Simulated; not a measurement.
H on the 1x1 (0001) surface of WC-type MoN (cut with top plane N), one in a 2x2 cell, energies for each (28.6 Å²). Energies are against ½ H2(g), without zero-point or thermal terms; each row is named by its start.

Host crystal: WC-type MoN, a metal or without a clear band gap (PBE).

The numbers are results of PBE (plane waves to 420 eV, PAW), not measurements.

Problem. Which site binds most strongly?
A) hollow N-N-N
B) top N
C) over Mo at depth 1.1 Å
D) bridge N-N (span 2.9 Å)

Solution. B, top N. Adsorption energies: top N -1.63 eV; bridge N-N (span 2.9 Å) 0.16 eV; over Mo at depth 1.1 Å 0.91 eV; hollow N-N-N 1.01 eV.
